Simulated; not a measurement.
For SnSe (Cmcm, No. 63; start COD 9008296; cell measured at 825 K), LDA (plane waves, PAW) gives:

bulk modulus: 45.7 GPa
cohesive energy: 4.17 eV/atom
band gap: 0.00 eV

Task: What does r²SCAN (PAW) give for the same quantities?

Result: 
- bulk modulus: 26.7 GPa (drops by 42 %)
- cohesive energy: 3.32 eV/atom (drops by 0.85 eV/atom)
- band gap: 0.42 eV (rises by 0.42 eV)

Changes are worked out from the printed values.

Unless a cell is named, each level is at its own relaxed cell (LDA 24.78, r²SCAN 27.35 Å³/atom).

Levels without +SOC leave out spin–orbit coupling, which shifts energies and cells of such heavy elements.

Spin–orbit coupling is included only where a level's name says +SOC; with heavier elements it mostly lowers gaps and can invert bands. A gap of zero means that the bands touch or overlap. Density-functional gaps are differences of (generalised) Kohn–Sham levels.

Caveats: the bulk modulus is −V dP/dV from two relaxed cells at ±2 % in volume (LDA, r²SCAN); the relaxation could not lower the start's symmetry, so the cell can be a saddle point above a distorted one (LDA, r²SCAN). The program's density-functional and Hartree–Fock values are scalar-relativistic unless marked +SOC, with PAW data made under PBE.
